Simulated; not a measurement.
Start from Sn (space group I4_1/amd, No. 141).

```yaml
crystal:
  lattice:
    - [-2.94392, 2.94392, 1.59226]
    - [2.94392, -2.94392, 1.59226]
    - [2.94392, 2.94392, -1.59226]
  atoms:
    - { symbol: Sn, position: [0.75000, 0.25000, 0.50000] }
    - { symbol: Sn, position: [0.00000, 0.00000, 0.00000] }
```

All numbers come from r2SCAN, PAW, 500 eV (spin-orbit coupling left out), earlier PAW set.

Before the change:

| Quantity | Value |
|---|---|
| Volume per atom | 27.60 Å³ |

Now apply this change: H takes the place of Sn on all its sites; the structure is relaxed again.

Q: How does this affect the volume per atom?

A: The volume per atom falls by 24.25 Å³ (27.60 Å³ → 3.35 Å³).

No phonon test of stability was made. As relaxed here, H is a hypothetical phase, not in the database extracts checked: symmetry held each atom at four equal neighbours 1.30 Å away, so no H₂ molecules could form. Real solid hydrogen at low pressure is molecular and takes far more volume per atom. H (to Fd-3m) changed shape or symmetry markedly on relaxing and may have left the parent's structure type.
